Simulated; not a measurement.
# (GaSb)1/(InAs)1 zinc blende (001) superlattice on InP

A (001) superlattice of 1 double layers of GaSb and 1 of InAs (both in the zinc blende type), in-plane lattice that of InP; the cell holds Ga1Sb1In1As1; its two interfaces are unlike, and offsets are their mean.

The numbers are results of PBE (plane waves to 420 eV, PAW), not measurements. Spin–orbit coupling is left out; with elements this heavy it can move edges by tenths of an eV. Its k-point mesh 7×7×5, Fermi–Dirac width 0.01 eV.

- period: 6.44 Å
- in-plane lattice vector: 4.215 Å
- strain of bulk GaSb held on this lattice, in plane and along the normal: -4.09 %, then +3.34 %
- strain of bulk InAs held on this lattice, in plane and along the normal: -3.66 %, then +3.74 %
- PBE gap of the superlattice over the mesh and listed points off it: under 0.05 eV

```yaml
crystal:
  lattice:
    - [4.21475, 0.00000, 0.00000]
    - [0.00000, 4.21475, 0.00000]
    - [0.00000, 0.00000, 6.44225]
  atoms:
    - { symbol: Ga, position: [0.00000, 0.00000, 0.98456] }
    - { symbol: Sb, position: [0.50000, 0.00000, 0.23176] }
    - { symbol: In, position: [0.50000, 0.50000, 0.51751] }
    - { symbol: As, position: [0.00000, 0.50000, 0.76817] }
```
